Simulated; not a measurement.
# P on the S site (monolayer 1H WS2 host)

Level of theory: PBE, PAW (plane waves to 420 eV). Cell and caveats: 48-site cell; 3×3×1 Γ-centred k-points; start: the S site; no spin–orbit coupling; not converged in cell size.

Neighbours after relaxation, in Å: of the P atom: W 2.43, W 2.43, W 2.43.

Formation energies E_f are those of the neutral cell. Chemical conditions: W-rich (Δμ(S) = -1.26 eV, Δμ(P) = -0.78 eV, bounded by PW (Pnma); only phases computed here count, gases as isolated molecules at 0 K). Reference phases: P: black phosphorus, S: S8 molecule in a box.

```json
[
 {"charge": "0†", "moment (μB)": "fractional", "largest move off a lattice site (Å)": "0.02", "E_f, W-rich (eV)": "1.46"}
]
```

† Not settled in this cell, so no level is given: charge 0: fractional moment.

All states together cost very roughly 100 core-minutes.
